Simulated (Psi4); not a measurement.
Psi4 1.11, TPSS/def2-svp: Al(Me)3(OH2) (O.[CH3][Al]([CH3])[CH3]), 16 atoms. The geometry is a generated start, not checked to be a minimum at this level.

```yaml
task: energy
method: tpss
basis: def2-svp
memory: 3 GB
maxiter: 100
keys_of_the_molecule_block: symmetry c1
scf_type: df (default)
guess: auto, which took SAD (default)
scf_initial_accelerator: adiis (default)
e_convergence: 1e-06 (default)
d_convergence: 1e-06 (default)
dft_radial_points: 75 (default)
dft_spherical_points: 302 (default)
basis_functions: 129
grid_points: 343008
```

```xyz
16

Al     0.1088    -0.1206    -0.0984
C      1.1020     1.3910    -0.9775
H      1.8273     1.0085    -1.7003
H      1.6862     2.0006    -0.2787
H      0.4683     2.0876    -1.5372
C      1.0916    -1.1117     1.3494
H      1.4928    -0.4709     2.1423
H      1.9532    -1.6488     0.9446
H      0.4781    -1.8673     1.8487
C     -1.3428    -1.0517    -1.1314
H     -1.9339    -0.3812    -1.7658
H     -2.0575    -1.5998    -0.5093
H     -0.9212    -1.7966    -1.8108
O     -1.1110     0.9358     1.0212
H     -2.0600     1.0075     0.8939
H     -0.7818     1.6177     1.6091
```

One run each on 2 threads. Values of diis_max_vecs tried: 3, 6, 10 (default), 20.

Problem. Predict the course of the SCF iterations along this series.

Solution. Fewest SCF iterations, within one of each other: 6 with 10, 10 (default) with 10, 20 with 10. The count rises to 15 at 3. All converge to one solution.

```json
[
 {"diis_max_vecs": "3", "SCF iterations": "15", "end": "same solution"},
 {"diis_max_vecs": "6", "SCF iterations": "10", "end": "same solution"},
 {"diis_max_vecs": "10 (default)", "SCF iterations": "10", "end": "same solution"},
 {"diis_max_vecs": "20", "SCF iterations": "10", "end": "same solution"}
]
```
